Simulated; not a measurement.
Starting structure for O on the 1x1 (111) surface of fcc Pt, one in a 2x1 cell, started at the site 'hollow Pt-Pt-Pt over Pt at depth 4.6 Å'.

```
CELL_PARAMETERS angstrom
      5.61443     0.00000     0.00000
     -1.40361     2.43112     0.00000
      0.00000     0.00000    26.00000
ATOMIC_POSITIONS crystal
  Pt 0.16667 0.66667 0.36788
  Pt 0.66667 0.66667 0.36788
  Pt 0.33333 0.33333 0.45641
  Pt 0.83333 0.33333 0.45641
  Pt 0.00000 0.00000 0.54359
  Pt 0.50000 0.00000 0.54359
  Pt 0.16667 0.66667 0.63212
  Pt 0.66667 0.66667 0.63212
  O  0.33333 0.33333 0.68212
```

Computed with PBE (plane waves to 420 eV, PAW).

Set-up: 9 atoms, 6.9 Å thick at the start under the adsorbate (thin: gaps and levels are the slab's own); mesh 6x12x1; 0.1 eV smearing; dipole correction on; 4 atoms held, the rest relaxed; start symmetry kept, larger cells not searched; no spin, no spin-orbit, no U, no dispersion correction. Held atoms (counted from 1): 1, 2, 3, 4.

**Question.** Which atoms move most when this structure relaxes, how far, and what energy is gained?

**Answer.** the energy falls by 0.20 eV. At the end it is bonded to 3 Pt. In PBE it is, or lies within 0.03 eV of, the lowest of the starts that converged. Moves over a fifth of the largest (Å, atoms counted from 1):

```json
[
 {"atom": "Pt7", "Δx": "-0.11", "Δy": "-0.06", "Δz": "0.15"},
 {"atom": "O9", "Δx": "0.04", "Δy": "0.02", "Δz": "-0.08"},
 {"atom": "Pt5", "Δx": "-0.02", "Δy": "-0.01", "Δz": "0.08"},
 {"atom": "Pt6", "Δx": "-0.03", "Δy": "-0.02", "Δz": "-0.02"},
 {"atom": "Pt8", "Δx": "0.01", "Δy": "0.01", "Δz": "-0.04"}
]
```

Path of the relaxation:

| step | E − E_final (eV) | largest force component (eV/Å) |
|---|---|---|
| 1 | 0.198 | 1.063 |
| 2 | 0.149 | 1.450 |
| 3 | 0.016 | 0.428 |
| 4 | 0.003 | 0.106 |
| 5 | 0.000 | 0.051 |
| 6 | 0.000 | 0.014 |
